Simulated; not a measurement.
The (102) surface of beta tin in its 1x1 cell, outermost plane spacing 0.78 Å in the ideal cut

Level of theory: PBE (plane waves to 420 eV, PAW).

Set-up: 28 atoms, 10.1 Å thick at the start (thin: gaps and levels are the slab's own); mesh 7x3x1; 0.1 eV smearing; dipole correction on; all atoms relaxed, which rebuilt the thin slab right into its middle (atoms moved by up to 1.34 Å), so the values belong to this rebuilt slab and not to a bulk-like cut; symmetry of the start imposed; no spin, no spin-orbit, no U.

```yaml
work_function_of_the_top_face: 4.10 eV
energy_released_by_relaxation: 0.93 eV per 28-atom cell, both faces together
cost: roughly 3.0 core-hours
```
